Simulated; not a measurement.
Band offset of MgSe/ZnSe (001) on MgSe by the potential line-up, from a (001) superlattice of 6 double layers of MgSe and 6 of ZnSe (both in the zinc blende type), in-plane lattice that of MgSe; the cell holds Mg6Se12Zn6 (MgSe held in this type, which need not be the stable form). Offsets are the edge of ZnSe less that of MgSe.

Methods: PBE (plane waves to 420 eV, PAW); HSE06 (plane waves to 420 eV, PAW). Geometries and values that name no level are of the first. No spin–orbit coupling; PBE gaps are too small against experiment. Its k-point mesh 6×6×1, Fermi–Dirac width 0.01 eV. HSE06 ran on meshes of its own (5×5×4); its edges and gaps are taken over the mesh and over extra points off it, mostly where PBE has its edges.

| quantity (eV) | MgSe | ZnSe |
|---|---|---|
| valence edge over the bulk's mean potential (HSE06) | -0.403 | 0.659 |
| conduction edge over the same (HSE06) | 3.103 | 2.527 |

In the superlattice the mean electrostatic potential energy in ZnSe lies -0.097 eV against that in MgSe (PBE).

### Question
Work out the offsets and the type of alignment.

### Answer
Valence: 0.659 − (-0.403) + (-0.097) = +0.96 eV. Conduction: 2.527 − (3.103) + (-0.097) = -0.67 eV. The junction is type I (straddling).
